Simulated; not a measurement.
**Molecular dynamics of CoSi$_{2}$, 300 K**

System: CoSi2 (fluorite type), cell Co32Si64, with the crystal as the starting point [in the run: it stayed crystalline; mean temperature 309 K (target 300 K); density 4.91 g/cm³].

These are PBE (plane waves, PAW) values and carry that method's errors.

```yaml
number_of_atoms: 96
time_step: 2.0 fs; target pressure 0 GPa
sampled_time: 7.3 ps (NVE); in preparation the cell's shape was held
plane_wave_cutoff: 420 eV
k-points: one point, (1/4, 1/4, 1/4)
Fermi-Dirac width: 0.086 eV
spin: not polarised; no spin-orbit coupling
```

```json
{
  "mean_temperature": "309 K",
  "mean_pressure": "0.00 ± 0.01 GPa",
  "volume_per_atom": "13.0 Å³",
  "density": "4.91 g/cm³",
  "first peak of g(Co-Co)": "3.81 Å, height 12.3",
  "first peak of g(Co-Si)": "2.33 Å, height 13.0",
  "first minimum of g(Co-Si)": "near 3.2 Å (within a stretch where g is nil)",
  "first peak of g(Si-Si)": "2.68 Å, height 6.0",
  "first minimum of g(Si-Si)": "near 3.3 Å (within a stretch where g is nil)",
  "coordination of Co (bonds up to Co-Si 3.22 Å)": "8.00 (8-fold 100 %)",
  "coordination of Si (bonds up to Co-Si 3.22, Si-Si 3.26 Å)": "10.00 (10-fold 100 %)",
  "Co-Si-Si angle": "mean 90°, spread 35°, most frequent near 56°",
  "Si-Si-Si angle": "mean 107°, spread 35°, most frequent near 88°",
  "Co-Si-Co angle": "mean 109°, spread 3°, most frequent near 110°",
  "Si-Co-Si angle": "mean 102°, spread 35°, most frequent near 70°",
  "state": "no diffusion is seen within 7.3 ps, and the crystal keeps its order",
  "mean vibrational (phonon) frequency": "8.2 THz",
  "list of vibrational (phonon) peaks (above a quarter of the tallest; of peaks within two resolution widths the taller alone)": "3.4, 5.5, 6.7, 7.8, 10.1 THz (resolution 0.5 THz)"
}
```

Preparation at the same level, by Langevin dynamics: warm 0.08 ps from 600 K to 300 K; settle 1.63 ps at 300 K, volume free; hold 0.30 ps at 300 K. The single k-point off the zone centre breaks the cell's symmetry and adds a spurious shear stress. A crystal that survives a few picoseconds in a small periodic cell needn't be the stable phase at this temperature. Local magnetic moments are left out. On the run's last frame a denser k-mesh moved the forces by 0.027 eV/Å rms, the static pressure by -0.16 GPa and the free energy by 2 meV/atom, which is about how far such values are converged. Warnings of the run: stress scf threshold loose, symmetry auto disabled.

The run lasts picoseconds, in a cell of about a nanometre. Such a cell holds only a few phonon wave vectors and no long acoustic waves, so the vibrational peaks, the lowest above all, partly reflect the cell's size and needn't be peaks of the bulk crystal's phonon density of states.
